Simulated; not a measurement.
Take Ge in the diamond structure (space group Fd-3m, No. 227; a = 5.700 Å) as the base. Axes: x, y, z lie along the cube axes.

All numbers come from DFT with PBE-D3(BJ), PAW potentials and a 420 eV plane-wave cutoff, no SOC.

One change was made to it. Results:

```tsv
quantity	base	after
energy relative to the base (free energy F)	0 meV/atom	+4.9 meV/atom
pressure	0.0 GPa	0.0 GPa
largest internal atomic displacement	–	0.013 Å
volume per atom	23.15 Å³	23.17 Å³
```

Task: Which of these changes matches the shifts?
A) biaxial strain −0.29 %, plane normal [111]
B) isotropic strain −2.94 %
C) strain tensor (xx, yy, zz, yz, xz, xy) = (−0.74, +0.17, +0.70, −0.94, −0.27, +1.33) %

Result: C, strain tensor (xx, yy, zz, yz, xz, xy) = (−0.74, +0.17, +0.70, −0.94, −0.27, +1.33) %. For comparison, the energy relative to the base in the other runs: biaxial strain −0.29 %, plane normal [111] gives +0.2 meV/atom; isotropic strain −2.94 % gives +40 meV/atom.

Without a gap, the k-mesh and 0.05 eV smearing of these runs leave anisotropic stresses uncertain by several tenths of a GPa, and small strain energies with them. Relaxations can't break the symmetry they start with, and stability was not tested. The base started in C2/m and relaxed to Fd-3m at this level.
